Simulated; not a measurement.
Model: beta-cristobalite SiO2(111) with single silanols, 2x2 cell, lowest Si atoms H-capped and held; cell 10.3 x 10.3 Å at 60°; in-plane lattice constant set by hand; about 7 Å thick over the host's atoms, 24 atoms held. Calculation: PBE-D3(BJ) (plane waves to 420 eV, PAW). k mesh 1 x 1 x 1. The slab states were run without spin polarisation. A thicker slab, a larger cell or a denser mesh can move such energies by a tenth of an eV or more. Each barrier is the saddle point's height over the relaxed start (climbing-image NEB, finished by a saddle search where needed); no vibrational corrections are included. A partial Hessian shows a single imaginary mode at the top, within the atoms moved. The ends were relaxed from one prepared geometry each.

Elementary step: the surface fragment of ZrCl4 exchanges a second ligand with a neighbouring O-H group, starting from the surface left by an earlier step (ZrCl4 exchanges a ligand with a surface O-H group and HCl forms), after HCl has left.

Start:

| atom | x (Å) | y (Å) | z (Å) |
|---|---|---|---|
| Si(0) | -0.077 | 0.073 | 7.630 |
| O(17) | 1.397 | 0.757 | 7.495 |
| O(18) | -1.165 | 1.193 | 7.135 |
| O(48) | -0.345 | -0.379 | 9.177 |
| H(49) | -0.186 | 0.293 | 9.857 |
| O(50) | -2.661 | 4.153 | 9.139 |
| H(53) | 1.834 | 3.814 | 9.741 |
| Zr(a0) | -2.266 | 3.487 | 10.862 |
| Cl(a1) | -0.052 | 2.606 | 10.843 |
| Cl(a3) | -2.414 | 5.221 | 12.417 |
| Cl(a4) | -3.785 | 1.767 | 11.391 |

End:

```
atom     x (Å)  y (Å)   z (Å)
------  ------  -----  ------
Si(0)   -0.097  0.300   7.635
O(17)    1.437  0.827   7.508
O(18)   -1.100  1.284   6.781
O(48)   -0.586  0.628   9.185
H(49)    1.437  0.811  10.187
O(50)   -2.464  3.568   8.869
H(53)    2.493  3.322   9.677
Zr(a0)  -1.724  2.101   9.930
Cl(a1)   2.534  1.225  10.748
Cl(a3)  -0.344  3.211  11.440
Cl(a4)  -3.459  1.209  11.273
```

Q: Give the geometry at the top of the path.

A: 
```
atom    x (Å)  y (Å)  z (Å)
------  -----  -----  -----
Si(0)   -0.06   0.28   7.61
O(17)    1.47   0.81   7.50
O(18)   -1.07   1.21   6.72
O(48)   -0.53   0.69   9.16
H(49)    0.62   0.83  10.01
O(50)   -2.38   3.53   8.87
H(53)    2.28   3.34   9.70
Zr(a0)  -1.48   2.33  10.09
Cl(a1)   1.43   1.47  10.96
Cl(a3)  -0.75   3.99  11.58
Cl(a4)  -3.21   1.28  11.29
```
It lies 1.20 eV over the start.

The cristobalite slab is an idealised model of a hydroxylated silica surface, not a relaxed bulk phase.
